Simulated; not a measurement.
Take CoPdO$_{2}$ (space group R-3m, No. 166; a = 2.8253 Å, c = 17.7618 Å (hexagonal axes); not spin-polarised; relaxed with 0.1 eV smearing) as the base.

Structures relaxed with r2SCAN/PAW, no spin-orbit coupling, earlier PAW set.

Base:

Simulated powder pattern, Mo Kα, λ = 0.71073 Å (kinematic, ideal powder, no thermal factors, no anomalous dispersion; the 14 strongest lines at most, above 2 %, up to 2θ = 40°):

| 2θ (°) | I/Imax (%) | hkl |
|---|---|---|
| 6.88 | 7.2 | (003) |
| 13.79 | 48 | (006) |
| 16.86 | 18 | (101) |
| 17.33 | 100 | (012) |
| 19.09 | 49 | (104) |
| 24.96 | 42 | (018) |
| 27.78 | 6.3 | (0 0 12) |
| 28.63 | 26 | (1 0 10) |
| 29.14 | 26 | (110) |
| 32.37 | 24 | (116) |
| 34.10 | 12 | (202) |
| 35.07 | 7.9 | (024) |
| 36.78 | 6.9 | (0 1 14) |
| 38.74 | 9.1 | (208) |

It is then changed as follows: an isotropic linear strain of −3.53 %; the atoms relax in the strained cell.

After the change:

Simulated powder pattern, Mo Kα, λ = 0.71073 Å (kinematic, ideal powder, no thermal factors, no anomalous dispersion; the 14 strongest lines at most, above 2 %, up to 2θ = 40°):

| 2θ (°) | I/Imax (%) | hkl |
|---|---|---|
| 7.13 | 7.7 | (003) |
| 14.30 | 48 | (006) |
| 17.48 | 18 | (101) |
| 17.97 | 100 | (012) |
| 19.80 | 49 | (104) |
| 24.14 | 3.9 | (107) |
| 25.89 | 40 | (018) |
| 28.82 | 6.3 | (0 0 12) |
| 29.70 | 25 | (1 0 10) |
| 30.23 | 25 | (110) |
| 33.59 | 23 | (116) |
| 35.39 | 12 | (202) |
| 36.40 | 7.7 | (024) |
| 38.18 | 6.6 | (0 1 14) |

The indices refer to the base's conventional cell; one index is shown for lines that coincide.

Stability against distortions was not tested. No Hubbard U is applied and the magnetic state is the run's own (CoPdO2 not spin-polarised); other magnetic orders, which need larger cells, were not tried and can change the gap. All final runs are without spin polarisation.
